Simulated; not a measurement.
zinc blende AlAs, (001) cell, strained to InAs -2.0% (held in plane at the lattice of InAs strained by -2 %): strain +5.91 and +5.91 % in plane, -5.98 % along the normal after relaxing.

```yaml
crystal:
  lattice:
    - [4.29019, 0.00000, 0.00000]
    - [0.00000, 4.29019, 0.00000]
    - [0.00000, 0.00000, 5.38600]
  atoms:
    - { symbol: Al, position: [0.00000, 0.00000, 0.00000] }
    - { symbol: As, position: [0.50000, 0.00000, 0.25000] }
    - { symbol: Al, position: [0.50000, 0.50000, 0.50000] }
    - { symbol: As, position: [0.00000, 0.50000, 0.75000] }
```

Methods: PBE (plane waves to 420 eV, PAW); PBE with spin-orbit coupling (plane waves to 420 eV, PAW); HSE06 (plane waves to 420 eV, PAW); HSE06 with spin-orbit coupling (plane waves to 420 eV, PAW). Geometries and values that name no level are of the first. Values not marked SOC have no spin–orbit coupling; PBE gaps are too small against experiment. Its k-point mesh 7×7×6, Fermi–Dirac width 0.01 eV. HSE06 ran on meshes of its own (5×5×4, 4×4×3); its edges and gaps are taken over the mesh and over extra points off it, mostly where PBE has its edges.

All levels ran on one geometry.

```tsv
level	mesh	gap (eV)	valence edge over the mean potential (eV)	conduction edge (eV)
PBE	7×7×6	0.96	1.09	2.05
HSE06	5×5×4	(withheld)	(withheld)	(withheld)
PBE+SOC	7×7×6	0.93	1.12	2.05
HSE06+SOC	4×4×3	(withheld)	(withheld)	(withheld)
```

Task: Complete the blanks.

Result: 
- HSE06, gap (eV): 1.57
- HSE06, valence edge over the mean potential (eV): 0.68
- HSE06, conduction edge (eV): 2.25
- HSE06+SOC, gap (eV): 1.54
- HSE06+SOC, valence edge over the mean potential (eV): 0.72
- HSE06+SOC, conduction edge (eV): 2.25
